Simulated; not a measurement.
Consider CsPbBr3 in the cubic perovskite structure (space group Pm-3m, No. 221; a = 5.872 Å). Axes: x, y, z lie along the cube axes.

All numbers come from an electronic-structure code, PBEsol, PAW, cutoff 420 eV, no SOC.

One thing is altered: the cell is compressed by 1.80 % along z with no lateral relaxation, atoms relaxed at fixed cell.

**Question.** Predict the stress tensor and what it implies for the stiffness.

**Answer.** Stress of the strained cell less that of the base (GPa, compression positive):
```
   0.12    0.00    0.00
   0.00    0.12    0.00
   0.00    0.00    1.04
```

Then −Δσ_ii/ε with ε = -0.0180 gives secant stiffness values (nonlinear terms included at this strain): C33 ≈ 58 GPa.

Stability against distortions was not tested. Many cubic perovskites are stable only at high temperature; tilts and polar distortions were not tested. This is not the structure that CsPbBr3 has at room temperature and ambient pressure.
